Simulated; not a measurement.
Surface: Si(111) 1x1 surface, 6 top atoms, 3 bilayers, bottom bilayer H-capped and fixed, every top atom capped by H; cell 11.5 x 6.6 Å; two neighbouring H replaced by OH; about 7 Å thick over the host's atoms, 18 atoms held. These are PBE-D3(BJ) (plane waves to 420 eV, PAW) values and carry that method's errors. k mesh 1 x 2 x 1. The slab states were run without spin polarisation. No spin-orbit coupling. No Hubbard U. A thicker slab, a larger cell or a denser mesh can move such energies by a tenth of an eV or more. Energies are static: no zero-point or thermal part. Each state was relaxed from one prepared geometry.

One SiH4 a cell is brought to the surface left by an earlier step (the surface fragment of WF6 exchanges a second ligand with a neighbouring O-H group), after HF has left. Relaxed result near the molecule:

```csv
atom,x (Å),y (Å),z (Å)
H(14),-0.036,13.389,11.037
H(29),3.863,13.126,10.895
O(46),5.198,9.944,11.092
O(48),2.514,10.092,11.119
W(a0),3.869,9.956,12.433
F(a3),2.558,10.033,13.772
F(a4),5.205,9.716,13.723
F(a5),3.687,8.090,12.459
F(a6),4.061,11.800,12.674
Si(d0),0.894,13.269,13.832
H(d1),1.369,12.435,12.690
H(d2),-0.340,12.643,14.400
H(d3),1.954,13.366,14.875
H(d4),0.549,14.627,13.313
```

**Question.** What is the adsorption energy against the free SiH4 and the slab before, and how much of it is dispersion?

**Answer.** -0.23 eV (negative: bound); the D3 term gives -0.25 eV of it. Its closest contacts to the rest of the cell: H(d1)...H(14) 2.37 Å, H(d4)...H(14) 2.66 Å, H(d1)...F(a6) 2.77 Å.
